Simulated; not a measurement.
## SnO2: response to strain

Take SnO$_{2}$ in the rutile structure (space group P4_2/mnm, No. 136; a = 4.828 Å, c = 3.238 Å) as the base. Axes: x, y, z lie along a, b, c of the conventional cell.

Strains are applied to the cell and any free atomic positions relax.

Level of theory: PBE (PAW; 420 eV plane waves; no SOC).

Notes on the quantities. energy relative to the base: free energy F.

```tsv
case	volume per atom	band gap	energy relative to the base
base	12.58 Å³	0.68 eV	0 meV/atom
uniaxial strain ε_xx = −1.80 %	12.35 Å³	0.85 eV	+2.7 meV/atom
uniaxial strain ε_xx = −1.20 %	12.43 Å³	…	+1.2 meV/atom
uniaxial strain ε_xx = −0.60 %	12.50 Å³	0.73 eV	…
```

Question: Complete the table.

Answer: 
- uniaxial strain ε_xx = −1.20 %, band gap: 0.79 eV
- uniaxial strain ε_xx = −0.60 %, energy relative to the base: +0.3 meV/atom

No phonon test of stability was made.
